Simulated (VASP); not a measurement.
**ZnS: stress against strain**

ZnS (zinc blende, F-43m, 20.135 Å³/atom and stress up to 0.22 GPa in the relaxed cell, cube axes along x, y and z) under an equal strain ε along x and y, with z held. PBE in VASP (plane waves, PAW), 480 eV, 10×10×10 Γ-centred mesh, Gaussian smearing 0.05 eV; ions are relaxed, or left where forces stay under 0.02 eV/Å, within the symmetry of each cell. Stress is positive for a compressed cell.

Here s stands for strain and y for stress xx.

| strain (%) | stress xx (GPa) |
|---|---|
| -1.50 | 2.69 |
| -1.00 | 1.83 |
| -0.50 | 1.01 |
| 0.00 | 0.22 |
| 0.50 | -0.54 |
| 1.00 | -1.26 |
| 1.50 | -1.95 |
| 3.00 | ? |

**Question.** Using a straight line, estimate the missing y at s = 3.00 from the other rows, showing the fit.

**Answer.** Means: s 0, y 0.286. About the means, the sum of products is -10.825 and the sum of squares of s is 7.0000; the slope is their ratio. Least squares gives y = 0.286 - 1.5464·s. Residuals (row less fit): 0.084, -0.002, -0.049, -0.066, -0.053, 0.000, 0.084; standard error 0.069 (degrees of freedom: 5). The slope gives the elastic constants C11 + C12 = 155 ± 3 GPa (± standard error of the fit, which holds the terms cut off). At the withheld row, y = 0.286 - 1.5464 × 3.0 = -4.353 GPa. The calculation gives -3.85 GPa, 0.503 GPa above the prediction (7.7 % of the range of y in the table). The row lies outside the fitted rows, so this is an extrapolation. From the scatter of the fitted rows alone, a prediction at this place has a standard error of 0.107 GPa, so the miss is 4.7 times that.

A polynomial of degree 2 through the 12 other runs of the series gives -3.82 there, so most of the miss is curvature that the fit leaves out. Rows are the converged runs of the series near zero and its far end, less any whose ions stayed unrelaxed beside relaxed ones; series whose fitted rows scatter by over a few per cent of the range, as at a crossing or softening among them, aren't shown in this form. Most that stay on the fit to the last digits aren't either.
